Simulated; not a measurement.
## How far PBE and r2SCAN part for SnTe, pressure −1 GPa

The reference is SnTe in the rock salt structure (space group Fm-3m, No. 225; a = 6.409 Å).

(Cell as relaxed with PBE.)

Levels (PAW, earlier PAW set): PBE (420 eV, no SOC); r2SCAN (500 eV, no spin-orbit coupling).

Each level relaxes its own structure.

```csv
base,PBE,r2SCAN
volume per atom,32.91 Å³,32.33 Å³
lattice parameter a,6.409 Å,6.371 Å
band gap,0.05 eV,0.13 eV
```

Now apply this change: a negative pressure, −1 GPa.

```json
[
 {"quantity": "lattice parameter a", "PBE": "6.466 Å", "r2SCAN": "(withheld)"},
 {"quantity": "mean gap deformation potential ΔEg/Δln V", "PBE": "+2.7 eV", "r2SCAN": "(withheld)"}
]
```

Problem. Given the PBE results, estimate those of r2SCAN.

Solution. 
- lattice parameter a, r2SCAN: 6.423 Å
- mean gap deformation potential ΔEg/Δln V, r2SCAN: +3.0 eV

PBE's lattice parameter a lies 0.043 Å above r2SCAN's (0.7 %). Neither level is exact; r2SCAN is the comparison here, not a measurement.

Spin-orbit coupling, missing from these runs, matters here: real rock salt SnTe has an inverted gap at L, which at first shrinks on expansion. The positive gap deformation potentials belong to the uninverted bands without this coupling and don't give the real material's sign. Load acts through the strain it causes; cell and atoms are relaxed under it. Stability against distortions was not tested. The zero or small gap of SnTe can change with the level of theory.
